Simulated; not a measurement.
Start from HfS2 in the CdI2 type structure (space group P-3m1, No. 164; a = 3.6057 Å, c = 5.7676 Å; layered, stacked along the Cartesian z axis).

(Cell as relaxed with PBE-D3(BJ).)

Levels (PAW): PBE-D3(BJ) (420 eV, no spin-orbit coupling); r2SCAN+rVV10 (500 eV, no spin-orbit coupling).

Each level relaxes its own structure.

| base | PBE-D3(BJ) | r2SCAN+rVV10 |
|---|---|---|
| volume per atom | 21.65 Å³ | 22.37 Å³ |
| lattice parameter a | 6.814 bohr | 6.860 bohr |

Perturbation: a free-standing slab of 2 layers (6 atoms, 3 a layer) is cut normal to the stacking axis, with 15 Å of vacuum and the in-plane cell relaxed.

| quantity | PBE-D3(BJ) | r2SCAN+rVV10 |
|---|---|---|
| excess energy per area of both faces (slab less bulk energy over the cell's area: twice a surface energy) | 0.41 J/m² | 0.30 J/m² |
| thickness between the outermost nuclei | 8.70 Å | 8.78 Å |
| in-plane lattice parameter a | 6.825 bohr | 6.863 bohr |
| shortest interatomic distance | 4.805 bohr | 4.804 bohr |

PBE-D3(BJ)'s excess energy per area of both faces lies 0.11 J/m² above r2SCAN+rVV10's; PBE-D3(BJ)'s thickness between the outermost nuclei lies 0.075 Å below r2SCAN+rVV10's; PBE-D3(BJ)'s in-plane lattice parameter a lies 0.0373 bohr below r2SCAN+rVV10's. Neither level is exact; r2SCAN+rVV10 is the comparison here, not a measurement.

At each level, slab and bulk use the same in-plane k-mesh; the slab has a single k-point along the vacuum. Stability against distortions was not tested.
